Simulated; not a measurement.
Consider interstitial H in monoclinic ZrO2 strained by -1.5 % along x and y, z held, charge state +1. Level of theory: PBE, PAW (plane waves to 420 eV).

Settings: 96 host sites, the strained lattice (strain from the relaxed PBE one, atoms relaxed), the Γ point alone, smearing 0.01 eV, spin-restricted, no image-charge correction. Static, classical nuclei. The charge state is imposed; whether it is stable for some Fermi level was not computed. Sites that were not tried may lie lower. The start lies 0.032 eV above the lowest site run (PBE).

Barriers: single points on a 2×2×2 k-point mesh shifted by half a step at the bands' geometries.

The step: one H atom jumps by itself. Atoms about the jump, Cartesian Å from the middle of the jump, before and after:

| atom | x0 | y0 | z0 | x1 | y1 | z1 |
|---|---|---|---|---|---|---|
| H1 | -0.38 | -0.43 | -0.88 | 0.38 | 0.43 | 0.88 |
| O2 | -0.09 | -0.57 | 1.53 | 0.02 | -0.36 | 1.34 |
| O3 | 0.23 | -1.17 | -1.09 | 0.42 | -1.37 | -1.16 |
| Zr4 | 1.14 | -2.03 | 0.83 | 1.21 | -2.10 | 0.73 |
| Zr5 | -1.79 | 0.58 | 1.24 | -1.93 | 0.62 | 1.20 |
| O6 | -2.38 | -0.91 | -0.21 | -2.40 | -0.88 | -0.21 |
| O7 | -0.56 | -3.15 | 0.41 | -0.58 | -3.04 | 0.53 |
| O8 | -0.55 | 2.00 | 0.45 | -0.56 | 1.99 | 0.47 |
| Zr9 | 1.70 | 0.20 | -1.94 | 1.60 | 0.12 | -1.90 |
| Zr10 | -1.43 | -2.54 | -1.47 | -1.32 | -2.44 | -1.44 |
| O11 | 2.64 | -0.91 | -0.25 | 2.74 | -0.91 | -0.22 |
| O12 | -0.10 | 1.22 | -2.16 | -0.12 | 1.22 | -2.19 |
| O13 | 2.23 | 1.63 | -0.47 | 2.19 | 1.59 | -0.45 |
| O14 | 2.27 | -0.99 | 2.43 | 2.21 | -0.99 | 2.42 |
| Zr15 | 0.69 | 0.13 | 3.43 | 0.71 | 0.17 | 3.48 |
| O16 | 1.77 | 1.67 | 2.18 | 1.75 | 1.66 | 2.19 |
| O17 | -1.00 | 1.26 | 3.11 | -1.04 | 1.21 | 3.10 |
| O18 | -1.96 | -1.01 | -2.85 | -1.94 | -0.98 | -2.86 |
| O19 | -2.86 | -0.97 | 2.44 | -2.83 | -0.96 | 2.43 |
| O20 | -2.91 | 1.60 | -0.44 | -2.93 | 1.62 | -0.44 |
| Zr21 | 3.34 | 0.57 | 1.19 | 3.36 | 0.57 | 1.20 |
| O22 | 2.18 | -3.53 | -0.46 | 2.21 | -3.56 | -0.45 |
| Zr23 | -1.32 | 2.70 | -1.44 | -1.32 | 2.70 | -1.45 |
| O24 | 0.83 | -0.57 | -3.75 | 0.85 | -0.53 | -3.82 |
| Zr25 | 1.13 | 3.16 | 0.78 | 1.14 | 3.17 | 0.78 |

Problem. Give the saddle-point geometry and the barrier.

Solution. 
| atom | x | y | z |
|---|---|---|---|
| H1 | -0.04 | -0.60 | 0.14 |
| O2 | -0.07 | -0.52 | 1.32 |
| O3 | 0.24 | -1.13 | -0.97 |
| Zr4 | 1.24 | -2.15 | 0.80 |
| Zr5 | -1.86 | 0.61 | 1.19 |
| O6 | -2.43 | -0.90 | -0.21 |
| O7 | -0.52 | -3.16 | 0.44 |
| O8 | -0.58 | 2.02 | 0.43 |
| Zr9 | 1.61 | 0.14 | -1.91 |
| Zr10 | -1.35 | -2.47 | -1.45 |
| O11 | 2.69 | -0.94 | -0.24 |
| O12 | -0.08 | 1.29 | -2.24 |
| O13 | 2.21 | 1.59 | -0.48 |
| O14 | 2.22 | -1.02 | 2.42 |
| Zr15 | 0.70 | 0.14 | 3.41 |
| O16 | 1.76 | 1.64 | 2.17 |
| O17 | -1.01 | 1.23 | 3.06 |
| O18 | -1.96 | -0.99 | -2.86 |
| O19 | -2.85 | -0.97 | 2.43 |
| O20 | -2.92 | 1.61 | -0.46 |
| Zr21 | 3.34 | 0.56 | 1.18 |
| O22 | 2.20 | -3.56 | -0.47 |
| Zr23 | -1.32 | 2.70 | -1.46 |
| O24 | 0.78 | -0.63 | -3.73 |
| Zr25 | 1.12 | 3.14 | 0.76 |
It lies 0.32 eV above the start and 0.35 eV above the end. The saddle point's order was not checked.
